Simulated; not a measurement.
# A computed series for SnO2: carrier doping

The reference is SnO2 in the rutile structure (space group P4_2/mnm, No. 136; a = 4.828 Å, c = 3.238 Å).

Carriers are added at fixed cell with a uniform background, and the atoms are relaxed within it; the Fermi–Dirac width is that of 300 K.

All numbers come from PBE (plane waves to 420 eV, PAW, scalar-relativistic without spin-orbit coupling).

Notes on the quantities. Fermi level from band edge: Fermi level relative to the doped band's edge (positive inside the band; to 0.05 eV).

| change | Fermi level from band edge | gap between the host's bands |
|---|---|---|
| undoped | – | 0.68 eV |
| electrons 2.0×10^21 cm⁻³ | +1.85 eV | 0.66 eV |
| electrons 3.0×10^21 cm⁻³ | +2.20 eV | 0.65 eV |
| electrons 5.0×10^21 cm⁻³ | +2.65 eV | 0.63 eV |
| electrons 2.0×10^22 cm⁻³ | +4.00 eV | 0.53 eV |
| holes 2.0×10^21 cm⁻³ | +0.30 eV | 0.76 eV |
| holes 3.0×10^21 cm⁻³ | +0.35 eV | 0.80 eV |
| holes 5.0×10^21 cm⁻³ | +0.40 eV | 0.88 eV |
| holes 2.0×10^22 cm⁻³ | +0.60 eV | 1.43 eV |

Carriers are added with a uniform compensating background; total energy and stress of such cells depend on the potential's zero and are not compared; many-body gap narrowing is missing at this level. All runs are without spin polarisation, so the ferromagnetism that holes in the flat O 2p bands can bring was not tested, nor was stability against distortions.

The program is a code for electronic structure.
